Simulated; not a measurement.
For Si (P6₃/mmc, No. 194, 4 atoms in the cell; start mp-165; another form than the element's usual one), PBE (PAW) gives:

* **lattice constant a**: 3.851 Å
* **lattice parameter c**: 6.365 Å
* **cohesive energy**: 4.55 eV/atom

Problem. What does r²SCAN+rVV10 (plane waves, PAW) give for the same quantities?

Solution. 
- lattice constant a: 3.825 Å (decreases by 0.7 %)
- lattice parameter c: 6.334 Å (decreases by 0.5 %)
- cohesive energy: 4.80 eV/atom (grows by 0.25 eV/atom)

Changes are worked out from the printed values.

Unless a cell is named, each level is at its own relaxed cell (PBE 20.44, r²SCAN+rVV10 20.07 Å³/atom).

Caveats: the relaxation could not lower the start's symmetry, so the cell can be a saddle point above a distorted one (PBE, r²SCAN+rVV10). The program's density-functional and Hartree–Fock values are scalar-relativistic unless marked +SOC, with PAW data made under PBE.

A start named mp-… is a Materials Project structure, which need not be a measured phase.
